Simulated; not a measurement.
AlP (F-43m), r2SCAN with spin-orbit coupling, rigid bands run with an electronic-structure code: Condition of this run: hydrostatic pressure 2 GPa (the target of the relaxation). band gap 1.87 eV, N_c = 1.73e19 cm⁻³ and N_v = 5.63e19 cm⁻³ at 300 K, conductivity masses of 0.334 mₑ (electrons) and 0.684 mₑ (holes). Take k_BT = 0.02585 eV.

### Question
What built-in voltage has an abrupt junction with N_A = 1e17 and N_D = 1e17 cm⁻³, all dopants ionised?

### Answer
V_bi = E_g/e − (k_BT/e) ln(N_c N_v/(N_A N_D)) = 1.87 − 0.02585 × 11.49 = 1.57 V. It follows the computed gap one for one.

### Question
Find the intrinsic carrier density and the intrinsic Fermi level.

### Answer
n_i = √(N_c N_v) exp(−E_g/2k_BT) = 3.12e19 × exp(−36.17) = 6.1e3 cm⁻³. The level lies (k_BT/2) ln(N_v/N_c) = 15 meV from mid-gap (positive towards the conduction band). Each 0.1 eV added to the gap lowers n_i by a factor of 6.9.

### Question
What thermal injection velocity √(2k_BT/πm) limits a ballistic channel?

### Answer
9.31e6 cm/s for electrons and 6.51e6 cm/s for holes, a ratio of √(m_h/m_e) = 1.43, for dilute carriers.

Rigid, parabolic bands with the computed gap; masses take one relaxation time for all states.
